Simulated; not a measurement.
BN, element substitutions

Consider BN in the h-BN type structure (space group P6_3/mmc, No. 194; a = 2.500 Å, c = 6.412 Å).

Each row replaces one element on all its sites; cell and atoms are relaxed.

Computed with PBEsol-D3(BJ), without spin-orbit coupling.

Candidates:
(a) B → As
(b) N → C
(c) B → P

For the base:

The lattice parameter a comes out as 4.725 bohr.

Task: Order them by lattice parameter a, highest first.

Result: (a) B → As (7.045 bohr), (c) B → P (5.980 bohr), (b) N → C (5.142 bohr)

The layers don't stay apart in all of them. In (a) they close up to c = 4.557 Å and bond to each other: each As has three N neighbours at 2.152 Å in its layer and two at 2.278 Å in the next ones, so its a isn't that of a flat, separate sheet. In (b) c also shrinks, to 4.519 Å, while (c) keeps 6.327 Å.

The substituted structures are hypothetical phases: each was relaxed without spin in the symmetry of its start and not tested for stability.
